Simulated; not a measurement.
# Nb$_{2}$O$_{5}$ (space group C2/m, No. 12; a cell from a computed database, its experimental status unchecked)

```cif
data_Nb2O5
_chemical_formula_sum 'Nb2 O5'
_space_group_name_H-M_alt 'P 1'
_space_group_IT_number 1
_cell_length_a 6.76543
_cell_length_b 6.76543
_cell_length_c 4.02893
_cell_angle_alpha 90.617
_cell_angle_beta 90.617
_cell_angle_gamma 33.013
loop_
_space_group_symop_operation_xyz
  'x, y, z'
loop_
_atom_site_label
_atom_site_type_symbol
_atom_site_fract_x
_atom_site_fract_y
_atom_site_fract_z
_atom_site_occupancy
Nb1 Nb 0.85385 0.85385 0.93223 1
Nb2 Nb 0.14615 0.14615 0.06777 1
O1 O 0.85233 0.85233 0.49103 1
O2 O 0.14767 0.14767 0.50897 1
O3 O 0.00000 0.00000 0.00000 1
O4 O 0.68464 0.68464 0.00387 1
O5 O 0.31536 0.31536 0.99613 1
```

Calculations: plane-wave PAW DFT at the PBE level (unnamed code 420 eV), no spin-orbit coupling, earlier PAW set. k-mesh 9×9×8 (Γ-centred); smearing 0.05 eV (Fermi–Dirac).

The volume per atom is 14.35 Å³ and the density is 4.39 g/cm³. The band gap is 2.35 eV, indirect, L₂ → Y₂ and the total energy is -1706.874 eV/atom (σ→0; compares only within this code and set-up).

Stability against distortions was not tested.
